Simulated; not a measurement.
## Worked example: self-consistent single point of LaAlO3 (R-3c, 10 atoms in the cell) in the unnamed code

Method: PBE, PAW files (plane waves; the unnamed code).

Input as run:

Unnamed-code input:
```yaml
crystal:
  lattice:
    - [2.657262, 1.534171, 4.324860]
    - [-2.657262, 1.534171, 4.324860]
    - [0.000000, -3.068342, 4.324860]
  atoms:
    - { symbol: La, position: [0.250000, 0.250000, 0.250000] }
    - { symbol: La, position: [0.750000, 0.750000, 0.750000] }
    - { symbol: Al, position: [0.000000, 0.000000, 0.000000] }
    - { symbol: Al, position: [0.500000, 0.500000, 0.500000] }
    - { symbol: O, position: [0.781730, 0.250000, 0.718270] }
    - { symbol: O, position: [0.218270, 0.750000, 0.281730] }
    - { symbol: O, position: [0.718270, 0.781730, 0.250000] }
    - { symbol: O, position: [0.281730, 0.218270, 0.750000] }
    - { symbol: O, position: [0.250000, 0.718270, 0.781730] }
    - { symbol: O, position: [0.750000, 0.281730, 0.218270] }
basis:
  ecutwfc: 420.0
kpoints:
  mp_grid: { grid: [6, 6, 6] }
hamiltonian:
  xc: pbe
  pseudopotentials: { paw: { folder: ./paw }, kind: paw }
scf:
  occupations: { method: gaussian, width: 0.01 }
output:
  forces: true
  eigenvalues: true
  stress: true
```

Log, with long lists cut:

```
WARN dft: RAYON_NUM_THREADS=1 ignored (pool sized by the plan → 1); use --threads N
Pseudopotentials: kind: paw
Pseudopotential: La, paw, valence charge 11
Pseudopotential: Al, paw, valence charge 3
Pseudopotential: O, paw, valence charge 6
Crystal: 10 atoms, lattice volume = 105.787 Å³
Basis set: ecut = 420 eV, 2085 PW (Γ), exchange–correlation on 72×72×72 points (8 copies of the dense FFT grid, shifted against one another)
Bands: 42, of which v1, the nominal top of the filled ones, is band 32 counted from 1 (31 counted from 0)
Symmetry: 12 space group operations
Space group: R-3c (ITA 167), of the structure as read, at distance tolerance 4.7e-5 Å
k-points: 32 of 216
Initial density: superposition of atomic densities (chi_scale 0.1, normalization cell, long waves kept (reshape's long-wave potential 0.00 eV rms))
Initial wavefunctions: pseudopotential atomic-orbital guess
Eigensolver: davidson
Functional: x = pbe(κ = 0.804, μ = 0.2195149727645171), c = pbe(β = 0.06672455060314922)
SCF iter   1: F=—  HF=-16998.582151 eV  |F-HF|=—  |Δ(HF+E_count)|=         —  Δρ=5.01e-2  dr2=3.23e0  ethr=3.10e-3  ⟨swp⟩=4.1  Hψ=5232  notcnv=0
all-band conjugate gradients solve this SCF's bands
preconditioner: auto → Resta (q_TF=auto, 2.509 Å⁻¹)
SCF iter   2: F=—  HF=-16998.211810 eV  |F-HF|=—  |Δ(HF+E_count)|=   3.70e-1  Δρ=2.96e-2  dr2=1.07e0  ethr=3.10e-3  ⟨swp⟩=3.3  Hψ=2863  notcnv=0  defer=90
SCF iter   3: F=—  HF=-16998.004175 eV  |F-HF|=—  |Δ(HF+E_count)|=   2.08e-1  Δρ=6.54e-3  dr2=5.16e-2  ethr=1.67e-3  ⟨swp⟩=3.3  Hψ=2289  notcnv=0  defer=90
SCF iter   4: F=—  HF=-16997.994752 eV  |F-HF|=—  |Δ(HF+E_count)|=   9.42e-3  Δρ=3.70e-3  dr2=1.10e-2  ethr=8.05e-5  ⟨swp⟩=2.8  Hψ=2828  notcnv=0  defer=117
SCF iter   5: F=—  HF=-16997.992369 eV  |F-HF|=—  |Δ(HF+E_count)|=   2.38e-3  Δρ=6.20e-4  dr2=2.61e-4  ethr=1.72e-5  ⟨swp⟩=2.5  Hψ=2303  notcnv=0  defer=117
SCF iter   6: F=—  HF=-16997.992391 eV  |F-HF|=—  |Δ(HF+E_count)|=   2.23e-5  Δρ=9.85e-5  dr2=7.68e-6  ethr=4.08e-7  ⟨swp⟩=2.0  Hψ=2454  notcnv=0  defer=117
SCF iter   7: F=—  HF=-16997.992299 eV  |F-HF|=—  |Δ(HF+E_count)|=   9.26e-5  Δρ=1.50e-5  dr2=1.73e-7  ethr=1.20e-8  ⟨swp⟩=2.0  Hψ=2264  notcnv=0  defer=117
SCF iter   8: F=-16997.992299 eV  HF=-16997.992299 eV  |F-HF|=2.05e-9  |Δ(HF+E_count)|=   1.13e-7  Δρ=2.94e-6  dr2=8.57e-9  ethr=1.56e-10  ⟨swp⟩=13.3  Hψ=6856  notcnv=0
SCF 1 converged in 8 iterations: F = -16997.992299 eV  dr2 = 8.57e-9
SCF converged after 8 iterations
Free energy (F): -16997.992299 eV
Harris-Foulkes:  -16997.992299 eV  (|F-HF|=2.05e-9)
Internal energy: -16997.992299 eV  (E = F + TS)
E sigma→0 (E₀):  -16997.992299 eV
Fermi energy:    13.722618 eV
--- Per-component energies (eV) ---
  E_band       = 176.457882
  E_kinetic    = 1462.754761
  E_local      = -1968.805725  (includes V_loc(G=0)·N_el)
  E_nonlocal   = 507.747081
  E_hartree    = 753.549809
  E_xc         = -804.429382
  E_vxc        = -915.110940  (∫ρ·V_xc dr)
  E_paw        = -12751.596567  (= ΣΔE_a)
  E_vpaw       = -417.233871  (= ΣTr[D̂ρ^β])
  E_aug_tail   = 0.004774  (compensation charges beyond the density's cutoff)
  E_ewald      = -4197.217050
  E_smearing   = -0.000000  (= −TS)
  E_closure    = 0.000000  (closes the sum)
  Σ components = -16997.992299   (vs F -16997.992299, Δ=0.00e0)
--- Forces (eV/Å), atoms counted from 1 ---
  atom   1  La    -0.00000000    -0.00000000     0.00000000
  atom   2  La     0.00000000     0.00000000     0.00000000
  atom   3  Al    -0.00000000     0.00000000     0.00000000
  atom   4  Al     0.00000000     0.00000000     0.00000000
  atom   5  O     -0.00632077    -0.01094790    -0.00000000
  atom   6  O      0.00632077     0.01094790     0.00000000
  atom   7  O      0.01264155     0.00000000     0.00000000
  atom   8  O     -0.01264155    -0.00000000     0.00000000
  atom   9  O     -0.00632077     0.01094790     0.00000000
  atom  10  O      0.00632077    -0.01094790     0.00000000
  max |Σ_I F_I| component: 3.47e-18 eV/Å
--- Stress (GPa, compression-positive) ---
       10.905950       0.000000      -0.000000
        0.000000      10.905950       0.000000
       -0.000000       0.000000      10.626413
  P = ⅓ Tr σ = 10.8128 GPa (108.128 kbar)
  The stress holds the Pulay correction. Without it, at fixed plane waves, as pw.x and ABINIT print it: P = 10.4013 GPa
--- Band table (eV; the first three rows and the last of 32) ---
  k-point 0: bands = ["-18.3769", "-18.0868", "-6.3768", "-5.1667", "-5.1667", "-5.0691", "-4.5596", "-4.5596", "-2.6385", "-2.4099", "-2.4099", "-1.9573", "-1.9029", "-1.9029", "4.1966", "7.3814", "7.3814", "7.4320", "9.5121", "9.5180", "9.5180", [...]
  k-point 1: bands = ["-18.3546", "-18.1034", "-6.4413", "-5.4900", "-5.1659", "-5.1052", "-4.6297", "-4.6022", "-2.4943", "-2.3569", "-2.0851", "-1.8257", "-1.8029", "-1.6970", "4.4440", "7.0222", "7.5112", "7.5583", "9.1169", "9.4314", "9.4375", [...]
  k-point 2: bands = ["-18.2959", "-18.1508", "-6.5071", "-6.0244", "-5.1527", "-5.1283", "-4.7912", "-4.7721", "-2.1950", "-2.1475", "-1.6661", "-1.6620", "-1.4684", "-1.2861", "5.0483", "6.2887", "7.8962", "7.9373", "8.5207", "9.1633", "9.1930", [...]
  k-point 31: bands = ["-18.2204", "-18.2204", "-6.3284", "-6.3284", "-5.0690", "-5.0690", "-5.0690", "-5.0690", "-1.7606", "-1.7606", "-1.7606", "-1.7606", "-1.1783", "-1.1783", "5.7135", "5.7135", "8.5649", "8.5649", "8.5649", "8.5649", "8.7648", [...]
```

The run converged in 8 iterations.

The starting cell comes from a database of computed structures (which also holds hypothetical and non-ambient phases and stackings), without a prior relaxation at this level. Its lattice was rescaled by a random factor within 2.5 % of one. With a pressure of about 11 GPa the cell is away from its equilibrium volume at this level. The unnamed code's pressure includes its estimate of the finite-basis (Pulay) stress.
